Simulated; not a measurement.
Start from ZrO2 (space group P2_1/c, No. 14; a = 5.1893 Å, b = 5.2418 Å, c = 5.3790 Å, α = γ = 90.00°, β = 99.67°).

Structures relaxed with PBE, PAW, 420 eV (without spin-orbit coupling), earlier PAW set.

Base:

Simulated powder pattern, Cu Kα1, λ = 1.54056 Å (kinematic, ideal powder, no thermal factors, no anomalous dispersion; the 10 strongest lines at most, above 2 %, up to 2θ = 90°):

| 2θ (°) | I/Imax (%) | hkl |
|---|---|---|
| 23.85 | 14 | (011) |
| 24.29 | 13 | (110) |
| 27.88 | 100 | (1 1 -1) |
| 31.29 | 69 | (111) |
| 33.78 | 21 | (002) |
| 35.05 | 15 | (200) |
| 40.30 | 13 | (2 1 -1) |
| 48.82 | 19 | (022) |
| 49.77 | 24 | (220) |
| 50.02 | 13 | (1 2 -2) |

Perturbation: cell and atoms relaxed at a pressure of 75 GPa.

After the change:

Simulated powder pattern, Cu Kα1, λ = 1.54056 Å (kinematic, ideal powder, no thermal factors, no anomalous dispersion; the 10 strongest lines at most, above 2 %, up to 2θ = 90°):

```json
[
 {"2θ (°)": "33.35", "d (Å)": "2.685", "I/Imax (%)": "100", "hkl": "(111)"},
 {"2θ (°)": "34.35", "d (Å)": "2.608", "I/Imax (%)": "22", "hkl": "(200)"},
 {"2θ (°)": "40.72", "d (Å)": "2.214", "I/Imax (%)": "39", "hkl": "(020)"},
 {"2θ (°)": "54.30", "d (Å)": "1.688", "I/Imax (%)": "44", "hkl": "(220)"},
 {"2θ (°)": "58.95", "d (Å)": "1.566", "I/Imax (%)": "21", "hkl": "(022)"},
 {"2θ (°)": "60.89", "d (Å)": "1.520", "I/Imax (%)": "27", "hkl": "(311)"},
 {"2θ (°)": "69.44", "d (Å)": "1.352", "I/Imax (%)": "25", "hkl": "(131)"},
 {"2θ (°)": "70.04", "d (Å)": "1.342", "I/Imax (%)": "12", "hkl": "(222)"},
 {"2θ (°)": "88.19", "d (Å)": "1.107", "I/Imax (%)": "6.6", "hkl": "(040)"},
 {"2θ (°)": "89.86", "d (Å)": "1.091", "I/Imax (%)": "19", "hkl": "(331)"}
]
```

The indices refer to the base's conventional cell; one index is shown for lines that coincide. The space group is now P4/nmm (No. 129).

Load acts through the strain it causes; cell and atoms are relaxed under it. Whether these cells are dynamically stable was not tested. Competing high-pressure phases were not computed. Along this pressure series the structure jumps between pressure 50 GPa and pressure 75 GPa; cells beyond that are another form of it.
